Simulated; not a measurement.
Consider BaS3 (space group P-42_1m, No. 113).

```cif
data_Ba2S6
_chemical_formula_sum 'Ba2 S6'
_space_group_name_H-M_alt 'P 1'
_space_group_IT_number 1
_cell_length_a 6.95736
_cell_length_b 6.95736
_cell_length_c 4.21419
_cell_angle_alpha 90.000
_cell_angle_beta 90.000
_cell_angle_gamma 90.000
loop_
_space_group_symop_operation_xyz
  'x, y, z'
loop_
_atom_site_label
_atom_site_type_symbol
_atom_site_fract_x
_atom_site_fract_y
_atom_site_fract_z
_atom_site_occupancy
Ba1 Ba 0.50000 0.50000 0.00000 1
Ba2 Ba 0.00000 0.00000 0.00000 1
S1 S 0.67977 0.82023 0.47283 1
S2 S 0.82023 0.32023 0.52717 1
S3 S 0.32023 0.17977 0.47283 1
S4 S 0.17977 0.67977 0.52717 1
S5 S 0.50000 0.00000 0.20684 1
S6 S 0.00000 0.50000 0.79316 1
```

Level of theory: DFT with PBE, PAW potentials and a 420 eV plane-wave cutoff, without spin-orbit coupling.

Base values:

* **Band gap**: 1.41 eV
* **Valence-band top at Γ**: 0.00, 0.00, -1.27 eV
* **Gap character**: indirect, Γ → k = (0, 0, 0.125) in the run's primitive reciprocal basis

Modification: every lattice vector is shortened by 4.51 %, atoms relaxed at fixed cell.

Q: What happens to the band gap?

A: The band gap goes up by 0.02 eV, from 1.41 eV to 1.43 eV.

Q: Estimate the effect on the valence-band top at Γ.

A: The valence-band top at Γ (three highest levels, from the VBM) changes from 0.00, 0.00, -1.27 eV to 0.00, 0.00, -1.20 eV.

Q: What happens to the energy relative to the base?

A: The energy grows by 58 meV/atom.

Q: What happens to the gap character?

A: The gap character becomes direct at Γ (base: indirect, Γ → k = (0, 0, 0.125) in the run's primitive reciprocal basis).

The cells carry an imposed strain or load. Gaps are read on the SCF mesh and a high-symmetry path. No phonon test of stability was made.
